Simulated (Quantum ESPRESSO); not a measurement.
Output of a Quantum ESPRESSO run (abridged):

```
     Message from routine setup:
     using ibrav=0 with symmetry is DISCOURAGED, use correct ibrav instead
     G-vector sticks info
     --------------------
     sticks:   dense  smooth     PW     G-vecs:    dense   smooth      PW
     Sum        3205    1615    451               122879    43523    6521

     bravais-lattice index     =            0
     lattice parameter (alat)  =      10.7783  a.u.
     unit-cell volume          =     910.7841 (a.u.)^3
     number of atoms/cell      =           13
     number of atomic types    =            3
     number of electrons       =       126.00
     number of Kohn-Sham states=           76
     kinetic-energy cutoff     =      50.0000  Ry
     charge density cutoff     =     400.0000  Ry
     scf convergence threshold =      1.0E-10
     mixing beta               =       0.3000
     number of iterations used =            8  plain     mixing
     Exchange-correlation= SLA  PZ   NOGX NOGC
                           (   1   1   0   0   0   0   0)
     Hubbard projectors: atomic
     Hubbard parameters of DFT+U (Dudarev formulation) in eV:
     U(Co-3d) =  3.3200

     crystal axes: (cart. coord. in units of alat)
               a(1) = (   0.866083  -0.499901   0.000000 )
               a(2) = (   0.866083   0.499901   0.000000 )
               a(3) = (  -0.576030   0.000000   0.840019 )

     reciprocal axes: (cart. coord. in units 2 pi/alat)
               b(1) = (  0.577312 -1.000198  0.395883 )
               b(2) = (  0.577312  1.000198  0.395883 )
               b(3) = ( -0.000000  0.000000  1.190450 )

     ./mg_lda_v1.4.uspp.F.UPF
     Pseudo is Ultrasoft, Zval = 10.0
     Using radial grid of  821 points,  7 beta functions with:
     Q(r) pseudized with  8 coefficients,  rinner =    1.200   1.200   1.200
                                                       1.200   1.200

     ./co_lda_v1.2.uspp.F.UPF
     Pseudo is Ultrasoft + core correction, Zval = 17.0
   [... lines left out ...]
        k(    6) = (   0.3848747   0.0000000   0.2639221), wk =   0.0740741
        k(    7) = (   0.3848747   0.0000000   0.6607387), wk =   0.0740741
        k(    8) = (   0.3848747   0.0000000  -0.1328944), wk =   0.0740741
        k(    9) = (  -0.0000000  -0.6667989  -0.0000000), wk =   0.0740741
        k(   10) = (  -0.0000000  -0.6667989   0.3968165), wk =   0.1481481

     Dense  grid:   122879 G-vectors     FFT dimensions: (  72,  72,  72)

     Smooth grid:    43523 G-vectors     FFT dimensions: (  50,  50,  50)

     Initial potential from superposition of free atoms

     starting charge     121.6998, renormalised to     126.0000

     STARTING HUBBARD OCCUPATIONS:

     =================== HUBBARD OCCUPATIONS ===================
     ------------------------ ATOM    2 ------------------------
     Tr[ns(  2)] (up, down, total) =   5.00000  2.00000  7.00000
     Atomic magnetic moment for atom   2 =   3.00000
     SPIN  1
     eigenvalues:
       1.000  1.000  1.000  1.000  1.000
     SPIN  2
     eigenvalues:
       0.400  0.400  0.400  0.400  0.400
   [... 3 blocks of this kind left out ...]

     Number of occupied Hubbard levels =   28.0000

     Atomic wfc used for Hubbard projectors are NOT orthogonalized
     Self-consistent Calculation

     iteration #  1     ecut=    50.00 Ry     beta= 0.30
     Davidson diagonalization with overlap
     ethr =  1.00E-02,  avg # of iterations =  3.5

     =================== HUBBARD OCCUPATIONS ===================
     ------------------------ ATOM    2 ------------------------
     Tr[ns(  2)] (up, down, total) =   4.56185  0.86592  5.42778
     Atomic magnetic moment for atom   2 =   3.69593
     SPIN  1
     eigenvalues:
       0.684  0.958  0.971  0.971  0.978
     SPIN  2
     eigenvalues:
       0.116  0.175  0.176  0.188  0.212
   [... 3 blocks of this kind left out ...]

     Number of occupied Hubbard levels =   21.8783

     total energy              =   -1568.92584838 Ry
     estimated scf accuracy    <      24.76299338 Ry

     total magnetization       =    16.29 Bohr mag/cell
     absolute magnetization    =    16.39 Bohr mag/cell

     iteration #  2     ecut=    50.00 Ry     beta= 0.30
     Davidson diagonalization with overlap
     ethr =  1.00E-02,  avg # of iterations =  2.5

   [... lines left out ...]

     total magnetization       =     6.00 Bohr mag/cell
     absolute magnetization    =     6.18 Bohr mag/cell

     iteration # 46     ecut=    50.00 Ry     beta= 0.30
     Davidson diagonalization with overlap
     ethr =  1.16E-13,  avg # of iterations =  1.6

     Magnetic moment per site  (integrated on atomic sphere of radius R)
     atom   1 (R=0.141)  charge=  8.0619  magn=  0.0005
     atom   2 (R=0.133)  charge= 13.8650  magn=  0.5240
     atom   3 (R=0.133)  charge= 13.8650  magn=  0.5240
     atom   4 (R=0.133)  charge= 13.8648  magn=  0.5237
     atom   5 (R=0.133)  charge= 13.8486  magn=  2.4505
     atom   6 (R=0.133)  charge=  5.0532  magn= -0.0365
     atom   7 (R=0.133)  charge=  5.0454  magn=  0.1935
     atom   8 (R=0.133)  charge=  5.0451  magn=  0.1934
     atom   9 (R=0.133)  charge=  5.0451  magn=  0.1934
     atom  10 (R=0.133)  charge=  5.0218  magn=  0.2727
     atom  11 (R=0.133)  charge=  5.0218  magn=  0.2727
     atom  12 (R=0.133)  charge=  5.0224  magn=  0.2729
     atom  13 (R=0.133)  charge=  5.0267  magn= -0.0066
     End of self-consistent calculation

     =================== HUBBARD OCCUPATIONS ===================
     ------------------------ ATOM    2 ------------------------
     Tr[ns(  2)] (up, down, total) =   4.11583  3.63512  7.75095
     Atomic magnetic moment for atom   2 =   0.48071
     SPIN  1
     eigenvalues:
       0.527  0.604  0.992  0.993  0.999
     SPIN  2
     eigenvalues:
       0.468  0.560  0.636  0.984  0.986
   [... 3 blocks of this kind left out ...]

     Number of occupied Hubbard levels =   30.6930

 ------ SPIN UP ------------

          k = 0.0000 0.0000 0.0000 (  5421 PWs)   bands (ev):

   -88.1136 -86.6722 -86.6674 -86.6670 -64.5988 -51.7963 -51.7946 -51.6351
   -50.5119 -50.5064 -50.5052 -50.4812 -50.4810 -50.4757 -50.0403 -50.0020
   -50.0019 -32.0609 -32.0606 -32.0388 -11.0697  -9.6919  -9.4425  -9.4304
    -9.4262  -9.0646  -9.0085  -9.0058   0.3585   1.1901   1.1915   1.4520
     1.9656   1.9680   2.3531   2.4474   2.4480   2.6037   2.8357   3.0534
     3.0540   4.0364   4.0364   4.3699   4.3716   4.6582   4.6583   4.8346
     5.3027   5.3793   5.3800   5.6648   5.6688   5.6706   5.8922   5.9426
     5.9430   6.1765   6.2419   6.2421   6.9873   7.1931   7.2006   7.2033
     7.9091   7.9107   9.8131  10.1100  10.1106  10.4880  10.4888  10.7133
    12.6046  15.8353  15.8427  17.1695

          k = 0.0000 0.0000 0.3968 (  5399 PWs)   bands (ev):

   -88.1136 -86.6722 -86.6674 -86.6670 -64.5988 -51.7963 -51.7946 -51.6351
   -50.5119 -50.5064 -50.5052 -50.4811 -50.4810 -50.4757 -50.0403 -50.0020
   -50.0019 -32.0609 -32.0606 -32.0388 -10.9527  -9.6868  -9.4963  -9.4410
    -9.4371  -9.2141  -9.0023  -8.9990   0.6297   1.2476   1.2493   1.4953
     1.8956   1.8966   2.4967   2.8024   2.8075   2.8080   3.1555   3.1559
     3.2300   3.7677   3.7695   4.2655   4.2657   4.3311   4.3881   4.3899
     4.9972   5.3772   5.4032   5.4073   5.7632   5.7657   5.8923   5.9351
     6.0148   6.0177   6.3197   6.3205   6.7074   7.1526   7.1561   7.4051
     7.7641   7.7641   9.5331   9.9283   9.9283  10.4512  10.4518  10.6383
    13.7000  16.1836  16.1933  16.4319

   [... 8 blocks of this kind left out ...]
   [... lines left out ...]
     the Fermi energy is     8.0436 ev
     WARNING: integrated charge=   126.00165080, expected=   126.00000000
!    total energy              =   -1576.08123022 Ry
     total magnetization       =     6.00 Bohr mag/cell
     absolute magnetization    =     6.18 Bohr mag/cell
   [... lines left out ...]

     atom    1 type  1   force =     0.00003974    0.00000000    0.00024486
     atom    2 type  2   force =    -0.00483931    0.00872676   -0.00837521
     atom    3 type  2   force =    -0.00483931   -0.00872676   -0.00837521
     atom    4 type  2   force =     0.01011531    0.00000000   -0.00863837
     atom    5 type  2   force =     0.00000560    0.00000000   -0.01697883
     atom    6 type  3   force =    -0.00001461    0.00000000   -0.02660062
     atom    7 type  3   force =    -0.00507531    0.00000000    0.02599070
     atom    8 type  3   force =     0.00220584    0.00377229    0.02607776
     atom    9 type  3   force =     0.00220584   -0.00377229    0.02607776
     atom   10 type  3   force =     0.00821055   -0.01385166   -0.00775704
     atom   11 type  3   force =     0.00821055    0.01385166   -0.00775704
     atom   12 type  3   force =    -0.01596257    0.00000000   -0.00735976
     atom   13 type  3   force =    -0.00026232    0.00000000    0.01345099

     Total force =     0.068853     Total SCF correction =     0.000019

          total   stress  (Ry/bohr**3)                   (kbar)     P=     -141.29
  -0.00098967   0.00000000  -0.00000152         -145.59        0.00       -0.22
   0.00000000  -0.00098891   0.00000000            0.00     -145.47        0.00
  -0.00000152   0.00000000  -0.00090286           -0.22        0.00     -132.81

   JOB DONE.
```

### Question
What input produced this log?

### Answer
Other spellings and defaults could give the same log, and not every line can be read from it. The input that was run (DFT, LDA (PZ)+U, plane waves, GBRV 1.5 ultrasoft (LDA) pseudopotentials):

```fortran
&CONTROL
  calculation = 'scf',
  prefix = 'mg(coo2)4',
  outdir = './out',
  pseudo_dir = './',
  tprnfor = .true.,
  tstress = .true.,
/
&SYSTEM
  ibrav = 0,
  nat = 13,
  ntyp = 3,
  ecutwfc = 50,
  ecutrho = 400,
  occupations = 'smearing',
  smearing = 'cold',
  degauss = 0.0036749,
  nspin = 2,
  starting_magnetization(2) = 0.176,
/
&ELECTRONS
  conv_thr = 1e-10,
  mixing_beta = 0.3,
/
ATOMIC_SPECIES
Mg    24.3050  mg_lda_v1.4.uspp.F.UPF
Co    58.9332  co_lda_v1.2.uspp.F.UPF
O     15.9990  o_lda_v1.2.uspp.F.UPF
CELL_PARAMETERS {angstrom}
   4.939825000    -2.851255000     0.000000000
   4.939825000     2.851255000     0.000000000
  -3.285471000     0.000000000     4.791166000
ATOMIC_POSITIONS {bohr}
Mg   12.467117984    0.000000000    5.751819757
Co   13.997085769   -2.675402736    0.000633779
Co   13.997085769    2.675402736    0.000633779
Co    9.361244331    0.000000000    0.002172958
Co    0.006964432    0.000000000    3.307060956
O    12.452397171    0.000000000    1.958378374
O     9.089294309    0.000000000    7.243645946
O     4.822611841   -2.460310140    7.241563528
O     4.822611841    2.460310140    7.241563528
O     7.681306567   -2.517316144    1.833704910
O     7.681306567    2.517316144    1.833704910
O     3.320089586    0.000000000    1.829811694
O     0.020406191    0.000000000    7.079225459
K_POINTS {automatic}
3 3 3  0 0 0
HUBBARD {atomic}
U Co-3d 3.32
```

The starting cell comes from a database of computed structures (which also holds hypothetical and non-ambient phases and stackings), without a prior relaxation at this level. The magnetic order is the one reached from the typed start; others were not searched systematically. With U or open f shells several self-consistent states can exist. With a pressure of about -14 GPa the cell is away from its equilibrium volume at this level.
